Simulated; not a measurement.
## Cu3N: energy against volume

Cu3N (anti-ReO3 type, Pm-3m, 13.341 Å³/atom and stress up to 0.01 GPa in the relaxed cell, cube axes along x, y and z) under an equal strain ε along all three axes. PBEsol in a plane-wave DFT program (PAW, default set), 420 eV, 12×12×12 Γ-centred mesh, Fermi-Dirac smearing 0.05 eV; ions are relaxed, or left where forces stay under 0.02 eV/Å, within the symmetry of each cell.

Here V stands for volume and E for E less E0.

```
volume (Å³/atom)  E less E0 (meV/atom)  pressure (GPa)
----------------  --------------------  --------------
12.634                           17.46            8.28
12.867                            7.61            5.28
13.103                            1.90            2.52
13.341                            0.00            0.00
13.583                            1.75           -2.31
13.828                            6.86           -4.42
14.075                           15.16           -6.34
14.579                               ?               ?
```

The 7 complete rows are fitted with the third-order Birch-Murnaghan form, a cubic in V^(-2/3), E against V. With u = V^(-2/3) - 0.178, the rows have u = 0.006348, 0.004116, 0.001923, -0.000223, -0.002341, -0.004422, -0.006459. Least squares gives E = 0.033 + 198.0·u + 397198·u² + 627644·u³. Residuals (row less fit): 0.004, -0.011, 0.013, -0.009, 0.012, -0.010, 0.004; standard error 0.015 (degrees of freedom: 3). Its minimum lies at u = -0.000249, so V0 = (0.177751)^(-3/2) = 13.34. There d²E/du² = 793500 and d³E/du³ = 3766000, so B0 = (4/9) × 13.34^(-7/3) × 793500 × 0.160218 = 134 GPa (the last factor turns the table's units into GPa).

Problem. What does the fit predict for E at V = 14.579, and how far is the calculated value from it?

Solution. u = -0.010436, so E = 0.033 + 198.0 × (-0.010436) + 397198 × (-0.010436)² + 627644 × (-0.010436)³ = 40.512 meV/atom. The calculation gives 40.49 meV/atom, 0.022 meV/atom below the prediction (0.1 % of the range of E in the table). The row lies outside the fitted rows, so this is an extrapolation. From the scatter of the fitted rows alone, a prediction at this place has a standard error of 0.088 meV/atom, so the miss is 0.2 times that.

This level leaves no gap over 0.05 eV at strain -1.80, -1.20, -0.60, 0.00 %. The start is a measured cell from the literature; how it stands against other phases or cation orders wasn't checked. Other structures, which can take over under pressure, weren't tried. The same form fitted to the pressure column gives B0' = 4.6. Rows are the converged runs of the series near zero and its far end; series whose fitted rows scatter by over a few per cent of the range, as at a crossing or softening among them, aren't shown in this form.
